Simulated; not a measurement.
# Response to strain in MgSe

Consider MgSe in the rock salt structure (space group Fm-3m, No. 225; a = 5.391 Å). Axes: x, y, z lie along the cube axes.

Strains are applied to the cell and any free atomic positions relax; under biaxial strain the out-of-plane vector relaxes too.

Calculations: LDA, no SOC.

Candidates:
(a) biaxial strain −0.42 %, plane normal [111], relaxed out of plane
(b) biaxial strain +0.42 %, plane normal [111], relaxed out of plane
(c) biaxial strain +2.50 %, plane normal [111], relaxed out of plane
(d) biaxial strain −1.25 %, plane normal [111], relaxed out of plane
(e) biaxial strain −1.67 %, plane normal [111], relaxed out of plane

### Question
Order them by out-of-plane strain, lowest first.

### Answer
(c) biaxial strain +2.50 %, plane normal [111], relaxed out of plane (-1.48 %), (b) biaxial strain +0.42 %, plane normal [111], relaxed out of plane (-0.25 %), (a) biaxial strain −0.42 %, plane normal [111], relaxed out of plane (+0.25 %), (d) biaxial strain −1.25 %, plane normal [111], relaxed out of plane (+0.75 %), (e) biaxial strain −1.67 %, plane normal [111], relaxed out of plane (+1.00 %)

Stability against distortions was not tested.
